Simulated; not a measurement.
## MgTe: energy against volume

MgTe (zinc blende, F-43m, 34.477 Å³/atom at rest, cube axes along x, y and z) under an equal strain ε along all three axes. PBE in a plane-wave DFT program (PAW, default set), 420 eV, 9×9×9 Γ-centred mesh, Fermi-Dirac smearing 0.05 eV; ions are relaxed within the symmetry of each cell.

Here V stands for volume and E for E less E0.

| volume (Å³/atom) | E less E0 (meV/atom) | pressure (GPa) |
|---|---|---|
| 32.449 | 13.91 | 2.32 |
| 32.949 | 7.68 | 1.68 |
| 33.453 | 3.34 | 1.08 |
| 33.962 | 0.81 | 0.52 |
| 34.477 | 0.00 | -0.01 |
| 34.997 | 0.83 | -0.50 |
| 35.522 | 3.23 | -0.96 |
| 36.052 | 7.12 | -1.39 |
| 36.587 | 12.43 | -1.79 |
| 37.674 | ? | ? |

Q: Fit E against V with the third-order Birch-Murnaghan form, a cubic in V^(-2/3), and predict the withheld value at V = 37.674.

A: With u = V^(-2/3) - 0.0944, the rows have u = 0.0038952, 0.0028983, 0.0019186, 0.0009538, 0.0000018, -0.0009356, -0.0018588, -0.0027680, -0.0036635. Least squares gives E = -0.001 - 27.6·u + 921307·u² + 705052·u³. Residuals (row less fit): -0.002, 0.005, -0.002, -0.001, 0.001, -0.001, 0.001, 0.001, -0.001; standard error 0.003 (degrees of freedom: 5). Its minimum lies at u = 0.0000150, so V0 = (0.0944150)^(-3/2) = 34.47. There d²E/du² = 1843000 and d³E/du³ = 4230000, so B0 = (4/9) × 34.47^(-7/3) × 1843000 × 0.160218 = 33.9 GPa (the last factor turns the table's units into GPa). At the withheld row, u = -0.0054173, so E = -0.001 - 27.6 × (-0.0054173) + 921307 × (-0.0054173)² + 705052 × (-0.0054173)³ = 27.074 meV/atom. The calculation gives 27.06 meV/atom, 0.014 meV/atom below the prediction (0.1 % of the range of E in the table). The row lies outside the fitted rows, so this is an extrapolation. The fitted rows scatter only by rounding.

Other structures, which can take over under pressure, weren't tried. MgTe stands in this structure, whereas wurtzite is the usual form. Rows are the converged runs of the series near zero and its far end; series whose fitted rows scatter by over a few per cent of the range, as at a crossing or softening among them, aren't shown in this form.
